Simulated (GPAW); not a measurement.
Worked example: self-consistent single point of CdSiP2 (I-42d, 8 atoms in the cell) in GPAW.

Method: PBEsol, GPAW PAW datasets PBEsol (made by gpaw-setup) (plane waves; GPAW).

```
CdSiP2
1.0
   -2.72093     2.72093     5.36212
    2.72093    -2.72093     5.36212
    2.72093     2.72093    -5.36212
Cd Si P
2 2 4
Cartesian
  0.00000   2.72093   2.68106
  0.00000   0.00000   0.00000
  2.72093   0.00000   2.68106
  0.00000   0.00000   5.36212
  1.36047   1.40074  -1.34053
  1.36047   1.32020   4.02159
  4.04113   1.36047   1.34053
 -1.32020   1.36047   6.70265
```

Reference input (self-consistent single point, DFT PBE, plane waves, GPAW PAW datasets PBE (gpaw-data 1.0.1)): mode = pw; ecut = 600 eV; xc = PBE; kpts = 6 6 6; mesh shift (steps) = 0 0 0; occupations.name = methfessel-paxton; occupations.width = 0.272 eV; occupations.order = 0; nbands = -14; convergence.density = 1e-05 e/electron; symmetry.symmorphic = false; symmetry.tolerance = 0.0005. This run's input differs from it in these lines:

```diff
@@ -19,7 +19,7 @@
 calc = GPAW(mode={'name': 'pw', 'ecut': 600},
-            xc='PBE',
+            xc='PBEsol',
             kpts={'size': (6, 6, 6), 'gamma': True},
             occupations={'name': 'methfessel-paxton', 'width': 0.272, 'order': 0},
-            nbands=-14,
-            convergence={'density': 1e-05},
+            nbands=-6,
+            convergence={'density': 1e-05, 'bands': -4},
             symmetry={'symmorphic': False, 'tolerance': 0.0005},
```

Its files differ too (potentials: GPAW PAW datasets PBEsol (made by gpaw-setup)).

Output (repeated stretches shortened):

```
     iter     time        total  log10-change:
                         energy   eigst   dens
iter:   1 --:--:--   -39.122163   +0.34
iter:   2 --:--:--   -38.991186   -0.83  -1.05
iter:   3 --:--:--   -37.942394   -1.02  -1.07
iter:   4 --:--:--   -38.061666   -1.35  -1.32
iter:   5 --:--:--   -38.212812   -1.13  -1.53
iter:   6 --:--:--   -37.933113   -2.20  -1.93
iter:   7 --:--:--   -37.860472   -2.10  -2.12
iter:   8 --:--:--   -37.879072   -3.00  -2.44
iter:   9 --:--:--   -37.862696c  -2.86  -2.48
iter:  10 --:--:--   -37.860763c  -3.66  -2.59
iter:  11 --:--:--   -37.860927c  -4.26  -3.34
iter:  12 --:--:--   -37.860863c  -5.22  -3.43
iter:  13 --:--:--   -37.860848c  -4.61  -3.48
   [... 3 lines left out ...]
iter:  17 --:--:--   -37.860811c  -5.24  -3.95
iter:  18 --:--:--   -37.860761c  -5.38  -3.77
iter:  19 --:--:--   -37.860760c  -7.27  -4.58
iter:  20 --:--:--   -37.860759c  -7.10  -4.74
iter:  21 --:--:--   -37.860759c  -7.78c -4.79
iter:  22 --:--:--   -37.860759c  -8.72c -4.95
iter:  23 --:--:--   -37.860759c  -8.72c -4.98
iter:  24 --:--:--   -37.860759c  -8.04c -5.04c
Converged after 24 iterations.

Dipole moment: (-0.517769, 0.517769, 0.000005) |e|*Ang

Energy contributions relative to reference atoms: (reference = -357095.581091)

Kinetic:        +68.610167
Potential:      -58.880416
External:        +0.000000
XC:             -47.704941
Entropy (-ST):   -0.000068
Local:           +0.114465
SIC:             +0.000000
--------------------------
Free energy:    -37.860793
Extrapolated:   -37.860759

Showing only first 2 kpts
 Kpt  Band  Eigenvalues  Occupancy
  0    24      5.96002    1.99909
  0    25      6.08310    1.99254
  0    26      7.14991    0.00409
  0    27      7.87369    0.00000

  1    24      5.35398    2.00000
  1    25      5.86492    1.99986
  1    26      7.62145    0.00000
  1    27      8.37208    0.00000

Fermi level: 6.59769

Gap: 1.067 eV
Transition (v -> c):
   [... lines left out ...]
  2 Si    0.00000    0.00000    0.00000
  3 Si    0.00000    0.00000    0.00000
  4 P    -0.00000    2.42055    0.00000
  5 P     0.00000   -2.42055    0.00000
  6 P    -2.42055    0.00000    0.00000
  7 P     2.42055   -0.00000    0.00000

Stress tensor:
    -0.038473    -0.000000    -0.000000
    -0.000000    -0.038473    -0.000000
    -0.000000    -0.000000    -0.032069
Stress (GPa, Voigt): [-6.1641 -6.1641 -5.1381 -0.     -0.     -0.    ]
```

The run converged in 24 iterations. GPAW prints stress with tension positive. Against the reference run the pressure goes from 9.04 to 5.82 GPa and the largest force goes from 2.605 to 2.421 eV/Å.

The starting cell was generated: these elements placed on a structure prototype, without a prior relaxation; it need not be a known phase or ordering of this composition. With a pressure of about 6 GPa the cell is away from its equilibrium volume at this level. Forces in this geometry exceed 1 eV/Å.

Cost on one core of a shared machine: roughly 5 min.
